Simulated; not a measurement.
Start of a relaxation of (MgSe)1/(CuBr)3 zinc blende (110) superlattice on CuBr (MgSe held in this type, which need not be the stable form):

```yaml
crystal:
  lattice:
    - [4.04673, 0.00000, 0.00000]
    - [0.00000, 5.72253, 0.00000]
    - [0.00000, 0.00000, 8.24927]
  atoms:
    - { symbol: Mg, position: [0.00000, 0.00000, 0.00000] }
    - { symbol: Se, position: [0.50000, 0.25000, 0.00000] }
    - { symbol: Cu, position: [0.50000, 0.50000, 0.25472] }
    - { symbol: Br, position: [0.00000, 0.75000, 0.25472] }
    - { symbol: Cu, position: [0.00000, 0.00000, 0.50000] }
    - { symbol: Br, position: [0.50000, 0.25000, 0.50000] }
    - { symbol: Cu, position: [0.50000, 0.50000, 0.74528] }
    - { symbol: Br, position: [0.00000, 0.75000, 0.74528] }
```

Method: PBE (plane waves to 420 eV, PAW). No spin–orbit coupling. Its k-point mesh 6×4×3, Fermi–Dirac width 0.01 eV.

Held fixed: cell quantities a, b, angles; free forces relaxed under 0.02 eV/Å.

Problem. What does it relax into, and how much energy is released?

Solution. The energy falls by 0.255 eV, and the end has space group Pmm2, which the start had and the run cannot lower.

```yaml
crystal:
  lattice:
    - [4.04673, 0.00000, 0.00000]
    - [0.00000, 5.72253, 0.00000]
    - [0.00000, 0.00000, 8.33943]
  atoms:
    - { symbol: Mg, position: [0.00000, 0.00072, 0.00000] }
    - { symbol: Se, position: [0.50000, 0.25850, 0.00000] }
    - { symbol: Cu, position: [0.50000, 0.47578, 0.23620] }
    - { symbol: Br, position: [0.00000, 0.75073, 0.26402] }
    - { symbol: Cu, position: [0.00000, 0.02234, 0.50000] }
    - { symbol: Br, position: [0.50000, 0.26544, 0.50000] }
    - { symbol: Cu, position: [0.50000, 0.47578, 0.76380] }
    - { symbol: Br, position: [0.00000, 0.75073, 0.73598] }
```
